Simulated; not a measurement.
Consider a periodic stack without vacuum, fluorite (0 0 1) on germanium (0 0 1) (film strained to the substrate, started from cuts of the bulks and a machine-learned relaxation; slabs Ge12 and Ca4F8, which can lie off the formulas): substrate slab Ge12, film Ca4F8, surface cells [[1, 0], [1, 1]] and [[1, 0], [1, 1]], film strained by +4.5 and +4.5 %, outermost planes Ge/Ge and F/Ca as cut, which need not be the usual terminations and can put a slab off its formula. Its start:

```
CELL_PARAMETERS angstrom
      4.07294     0.00000     0.00218
      0.00000     4.07294    -0.00138
     -1.68145    -0.68827    28.64432
ATOMIC_POSITIONS crystal
  Ge 0.03274 0.01872 0.07982
  Ge 0.51208 0.06019 0.02939
  Ge 0.57482 0.52839 0.18029
  Ge 0.05391 0.52587 0.12955
  Ge 0.11736 0.04434 0.28098
  Ge 0.59661 0.03711 0.23062
  Ge 0.65940 0.56791 0.38148
  Ge 0.13915 0.55314 0.33130
  Ge 0.18930 0.11025 0.48004
  Ge 0.67136 0.07809 0.43160
  Ge 0.70656 0.63562 0.58796
  Ge 0.18419 0.62027 0.52936
  Ca 0.90100 0.54551 0.77734
  Ca 0.37478 0.01639 0.68505
  Ca 0.98357 0.56081 0.96385
  Ca 0.44273 0.05731 0.87171
  F  0.37994 0.53833 0.73434
  F  0.88416 0.03991 0.73179
  F  0.88133 0.94831 0.63894
  F  0.44394 0.49531 0.64389
  F  0.46572 0.55718 0.92066
  F  0.96535 0.05602 0.92055
  F  0.92289 0.05448 0.82621
  F  0.42306 0.55293 0.82757
```

The start was prepared with a machine-learned potential, and the result is one local minimum, with the in-plane cell held and forces under 0.04 eV/Å; the film can end far from its bulk form.

Calculation: PBE (plane waves to 420 eV, PAW). Scalar-relativistic, without spin–orbit coupling; PBE gaps are too small against experiment. Its k-point mesh 6×6×1, Fermi–Dirac width 0.05 eV.

Task: Predict the relaxed interface.

Result: 
| Item | Value |
|---|---|
| interface area | 16.6 Å² |
| period | 28.62 Å |
| heights between the nearest atoms of the two slabs at the two interfaces | 1.59 and 1.90 Å |
| Ca–Ge contacts across the interfaces within 1.22 times the sum of covalent radii | 4, mean 3.45 Å |
| F–Ge contacts across the interfaces within 1.22 times the sum of covalent radii | 1, mean 1.94 Å |
| two interfaces | unlike, so that offsets are their mean |
| spin-polarised check at this geometry | falls back to no moment |
| slope of the mean potential energy in the substrate | -1.3 MV/cm × e |
